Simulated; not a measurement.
# Response to strain in ZrSe2

The reference is ZrSe$_{2}$ in the CdI2 type structure (space group P-3m1, No. 164; layered, stacked along the Cartesian z axis).

```xyz
3
Lattice="3.7351 0.0000 0.0000 -1.8675 3.2347 0.0000 0.0000 0.0000 6.0315" Properties=species:S:1:pos:R:3 pbc="T T T"
Zr     0.0000     0.0000     0.0000
Se     0.0000     2.1564     1.5988
Se     1.8675     1.0782     4.4328
```

Cartesian axes are those of the cell as printed.

Strains are applied to the cell and any free atomic positions relax.

All numbers come from plane-wave PAW DFT at the PBE-D3(BJ) level (unnamed code 420 eV), scalar-relativistic without spin-orbit coupling.

Notes on the quantities. pressure: mean of the normal stresses, compression positive; energy relative to the base: free energy F.

```json
[
 {"case": "base", "pressure": "0.0 GPa", "energy relative to the base": "0 meV/atom", "volume per atom": "24.29 Å³"},
 {"case": "uniaxial strain ε_xx = −3.00 %", "pressure": "1.5 GPa", "energy relative to the base": "+7.8 meV/atom", "volume per atom": "23.56 Å³"},
 {"case": "uniaxial strain ε_xx = −2.50 %", "pressure": "1.2 GPa", "energy relative to the base": "+5.4 meV/atom", "volume per atom": "23.68 Å³"},
 {"case": "uniaxial strain ε_xx = −2.00 %", "pressure": "1.0 GPa", "energy relative to the base": "+3.5 meV/atom", "volume per atom": "23.80 Å³"},
 {"case": "uniaxial strain ε_xx = −1.00 %", "pressure": "0.5 GPa", "energy relative to the base": "+0.9 meV/atom", "volume per atom": "24.05 Å³"},
 {"case": "uniaxial strain ε_xx = −0.50 %", "pressure": "0.2 GPa", "energy relative to the base": "+0.2 meV/atom", "volume per atom": "24.17 Å³"},
 {"case": "uniaxial strain ε_xx = +1.00 %", "pressure": "-0.5 GPa", "energy relative to the base": "+0.8 meV/atom", "volume per atom": "24.53 Å³"},
 {"case": "uniaxial strain ε_xx = +1.50 %", "pressure": "-0.7 GPa", "energy relative to the base": "+1.8 meV/atom", "volume per atom": "24.65 Å³"},
 {"case": "uniaxial strain ε_xx = +2.00 %", "pressure": "-0.9 GPa", "energy relative to the base": "+3.2 meV/atom", "volume per atom": "24.78 Å³"},
 {"case": "uniaxial strain ε_xx = +2.50 %", "pressure": "-1.1 GPa", "energy relative to the base": "+5.0 meV/atom", "volume per atom": "24.90 Å³"}
]
```

No phonon test of stability was made. All final runs are without spin polarisation.
